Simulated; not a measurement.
Response to strain in InP

The parent structure is InP in the zinc blende structure (space group F-43m, No. 216; a = 5.9595 Å). Axes: x, y, z lie along the cube axes.

Strains are applied to the cell and any free atomic positions relax; under biaxial strain the out-of-plane vector relaxes too; under stress the whole cell relaxes.

Level of theory: PBE (PAW, no SOC).

Notes on the quantities. energy relative to the base: free energy F.

```tsv
change	band gap	volume per atom	energy relative to the base
base	0.44 eV	26.46 Å³	0 meV/atom
biaxial strain −0.79 %, plane normal [001], relaxed out of plane	0.46 eV	26.26 Å³	+0.9 meV/atom
biaxial strain +0.48 %, plane normal [111], relaxed out of plane	0.38 eV	26.64 Å³	+0.5 meV/atom
uniaxial strain ε_xx = −3.90 %	0.54 eV	25.43 Å³	+11 meV/atom
uniaxial stress, 5 GPa compression along z	0.11 eV	25.43 Å³	+65 meV/atom
uniaxial stress, 3 GPa tension along x	0.22 eV	26.89 Å³	+12 meV/atom
```

Stability under load was not tested beyond the relaxation. A zero or small gap of InP under uniaxial stress, 5 GPa compression along z and InP under uniaxial stress, 3 GPa tension along x can be the functional's error rather than a property of the material.
